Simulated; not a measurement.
Band offset of InP/CdS (10-10) on InP by the potential line-up, from a (10-10) superlattice of 4 layers of InP and 4 of CdS (both in the wurtzite type), in-plane lattice that of InP; the cell holds In8P8Cd8S8 (InP held in this type, which need not be the stable form). Offsets are the edge of CdS less that of InP.

Levels used, each named beside its values: PBE (plane waves to 420 eV, PAW); HSE06 (plane waves to 420 eV, PAW). Geometries and values that name no level are of the first. No spin–orbit coupling; PBE gaps are too small against experiment. Its k-point mesh 6×4×1, Fermi–Dirac width 0.01 eV. HSE06 ran on meshes of its own (5×3×3); its edges and gaps are taken over the mesh and over extra points off it, mostly where PBE has its edges.

```csv
quantity (eV),InP,CdS
valence edge over the bulk's mean potential (HSE06),2.852,0.230
conduction edge over the same (HSE06),4.104,2.295
```

In the superlattice the mean electrostatic potential energy in CdS lies +1.663 eV against that in InP (PBE).

**Question.** Work out the offsets and the type of alignment.

**Answer.** Valence: 0.230 − (2.852) + (+1.663) = -0.96 eV. Conduction: 2.295 − (4.104) + (+1.663) = -0.15 eV. The junction is type II (staggered).
